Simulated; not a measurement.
GaN: thickness series

The reference is GaN in the zinc blende structure (space group F-43m, No. 216; a = 4.4983 Å). Axes: x, y, z lie along the cube axes.

Free-standing slabs (2 atom(s) a layer) normal to [110] with 15 Å of vacuum; in-plane cell held at bulk.

Calculations: DFT with PBEsol, PAW potentials and a 420 eV plane-wave cutoff, scalar-relativistic without spin-orbit coupling, earlier PAW set.

Notes on the quantities. layer's space group: with vacuum; excess energy per area of both faces: slab less bulk energy over the cell's area: twice a surface energy.

| change | layer's space group | band gap | smallest direct gap | excess energy per area of both faces | gap character |
|---|---|---|---|---|---|
| base | – | 1.70 eV | 1.70 eV | – | – |
| 1 layer | Pmm2 (No. 25) | 1.62 eV | 1.97 eV | – | indirect, U → Γ |
| 2 layers | Pmn2_1 (No. 31) | 2.28 eV | 2.52 eV | 3.05 J/m² | indirect, k = (0.100, 0.429, 0) in the run's primitive reciprocal basis → Γ |
| 3 layers | Pmm2 (No. 25) | … | … | … | … |
| 4 layers | Pmn2_1 (No. 31) | 1.64 eV | 1.79 eV | 3.83 J/m² | indirect, Γ–Z (60 % along) → Γ |
| 5 layers | Pmm2 (No. 25) | 1.53 eV | 1.66 eV | 3.90 J/m² | indirect, Γ–Z (40 % along) → Γ |
| 6 layers | Pmn2_1 (No. 31) | 1.59 eV | 1.66 eV | 3.88 J/m² | indirect, Γ–Z (40 % along) → Γ |
| 7 layers | Pmm2 (No. 25) | 1.55 eV | 1.59 eV | 3.89 J/m² | indirect, k = (0, 0.143, 0) in the run's primitive reciprocal basis → Γ |

### Question
Some entries are withheld; estimate them.

### Answer

- 3 layers, band gap: 1.29 eV
- 3 layers, smallest direct gap: 1.74 eV
- 3 layers, excess energy per area of both faces: 4.03 J/m²
- 3 layers, gap character: indirect, Z → Γ

Slab and bulk use different k-meshes, which limits the precision of the excess energy. No phonon test of stability was made. This is not the structure that GaN has at room temperature and ambient pressure. k-point labels follow each cell's own Brillouin zone.
